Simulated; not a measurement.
System: interstitial Li in Li2S (Fm-3m) (charge state +1). The step: several atoms move together, Li the farthest; the atom moves 2.42 Å along (-0.23, 0.26, 0.23) of the unit cell; the moving atom starts with neighbours 8 Li at 2.61; 4 S at 2.76, 2 S at 2.76 Å and ends with Li at 2.60, 3 Li at 2.78, 2 Li at 3.02, Li at 3.02; S at 2.36, 3 S at 2.47 Å. DFT values are from the program (plane-wave PAW, 420 eV unless said) in a cell of 96 host sites, spin-restricted, static, with no finite-size correction. The charge state is imposed; whether it is stable for some Fermi level was not computed. Sites that were not tried may lie lower. For the PBE band: the saddle point's order was not checked, and it lies on a symmetry element of the cell, where a band can be held.

| Level | Forward barrier (eV) | Cost of the band or of the saddle's single point |
|---|---|---|
| PBE, the Γ point alone, band relaxed | 0.48 | about 13 core-minutes (a rough figure) |
| PBE, a 2×2×2 k-point mesh shifted by half a step, same geometries | 0.48 | about 3.0 core-minutes (a rough figure) |

The program is a quantum-chemistry and plane-wave code.
